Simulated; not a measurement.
Consider the following.

```yaml
crystal:
  lattice:
    - [3.05160, 0.00000, 0.00000]
    - [-1.52580, 2.64277, 0.00000]
    - [0.00000, 0.00000, 5.00781]
  atoms:
    - { symbol: Si, position: [0.66667, 0.33333, 0.00051] }
    - { symbol: Si, position: [0.33333, 0.66667, 0.50051] }
    - { symbol: C, position: [0.66667, 0.33333, 0.62469] }
    - { symbol: C, position: [0.33333, 0.66667, 0.12469] }
```

No spin polarisation.

Method: DFT with PBEsol, PAW potentials and a 420 eV plane-wave cutoff, spin-orbit coupling left out. Settings: 12×12×7 k-points, 0.05 eV Fermi–Dirac smearing.

Question: Predict the width of the top valence band and band gap.

Answer: 
- Width of the top valence band: 3.99 eV
- Band gap: 2.08 eV

Gaps are Kohn–Sham eigenvalue differences; semilocal functionals usually give less than the measured gap. The cell is wurtzite SiC held under hydrostatic compression, at a computed pressure of about 5.6 GPa, and not at its equilibrium volume.
